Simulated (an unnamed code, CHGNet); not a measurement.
## How the equilibrium volume per atom of SrSnO3 (I4/mcm, No. 140, 10 atoms in the cell; start mp-12867; a measured phase of this formula has another space group) moves with the method

No measured value is used here.

```csv
level (code),value (Å³/atom)
CHGNet 0.3.0,13.73
PBE (unnamed code),13.71
PBE-D3(BJ) (unnamed code),13.43
r²SCAN+rVV10 (unnamed code),13.13
```

CHGNet 0.3.0, PBE, PBE-D3(BJ), r²SCAN+rVV10: the relaxation could not lower the start's symmetry, so the cell can be a saddle point above a distorted one. The unnamed code's density-functional and Hartree–Fock values are scalar-relativistic unless marked +SOC, with PAW data made under PBE.

Machine-learned potentials (CHGNet 0.3.0) are trained on DFT data: a solid inside that data is no test of them.

A start named mp-… is a Materials Project structure, which need not be a measured phase.

The unnamed code is a first-principles code.
